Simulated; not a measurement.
# O vacancy (V_O) (an ordered model of crystalline InGaZnO4 (ordered Ga and Zn layers) host)

These are PBE, PAW (plane waves to 420 eV) values and carry that method's errors. Cell: 189 sites, 3×3×1 repeats of a cell of 21 atoms; final energies on a 2×2×1 Γ-centred mesh. Site at the start: an O bonded to three In and one Ga. Charged cells carry a point-charge image correction with potential alignment at far atoms. Dielectric constants: PBE linear response of the host. Host gap at this level: 1.11 eV. Finite-size and sampling errors can reach tenths of an eV here. PBE underestimates the host's gap, which shifts levels and can delocalise carriers. Spin–orbit coupling is left out, which matters little for the band edges of this oxide. Only one start was tried for each charge, so a localised state with other relaxations around the vacancy could lie lower.

Charges with a result: +2, +1, 0, −1. Others weren't obtained, and one of them could lie lower, also by skipping a charge.

```tsv
charge	moment (μB)	point group	largest move off a lattice site (Å)	image correction with alignment (eV)
+2	not spin-polarised	C3v	0.37	0.26
+1*	quenched	C3v	0.36	–
0*	not spin-polarised	C3v	0.30	–
−1†	quenched	–	0.33	0.08
```

* At this level the carriers aren't clearly localised at the defect: at charge +1 electrons occupy the conduction band; at charge 0 electrons occupy the conduction band. Such a state can be shallow, no state of the defect, or a defect level mixed with the conduction band, and this cell gives it no level. At charge 0 the In neighbours stay near their lattice sites, while at +2 they move outward, so part of the charge may remain at the vacancy.

† Not settled in this cell, so no level is given: charge −1: forces over 0.15 eV/Å on the final mesh, a level filled in part, carriers not clearly localised, level within 0.1 eV of a band edge or past it.

Point groups are those of the whole cell at tolerances of 0.03 and 0.1 Å ("near" where only the looser one holds); none is given for unsettled states.

Starting moments that weren't kept: charge +1 began with 1 μB and ended with 0.0; charge −1 began with 1 μB and ended with 0.0.

Flagged in the runs: a doubtful potential alignment, a host whose relaxation on this sampling wasn't shown to rest, a strain field that reaches the edge of the cell, host ions not shown at rest.

All states together cost about 10 core-hours (a rough figure).
